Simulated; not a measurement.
Start from Pt in the fcc (Cu type) structure (space group Fm-3m, No. 225; a = 3.972 Å; relaxed with 0.1 eV smearing). Axes: x, y, z lie along the cube axes.

Calculations: PBE (PAW; 420 eV plane waves; without spin-orbit coupling), earlier PAW set.

Strains are applied to the cell and any free atomic positions relax.

One change was made to it. Results:

| quantity | base | after |
|---|---|---|
| pressure | 0.0 GPa | -22.8 GPa |
| energy relative to the base (free energy F) | 0 meV/atom | +187 meV/atom |
| band gap | zero | zero |

Question: Which of these changes matches the shifts?
(A) uniaxial strain ε_xx = +0.29 %
(B) uniaxial strain ε_yy = +5.86 %
(C) isotropic strain +4.60 %
(D) isotropic strain +1.26 %

Answer: C, isotropic strain +4.60 %. For comparison, the energy relative to the base in the other runs: uniaxial strain ε_xx = +0.29 % gives +0.1 meV/atom; isotropic strain +1.26 % gives +16 meV/atom; uniaxial strain ε_yy = +5.86 % gives +45 meV/atom.

Stability against distortions was not tested. The final runs are not spin-polarised. Pt lies near a magnetic instability that expansion can trigger; it was not tested.
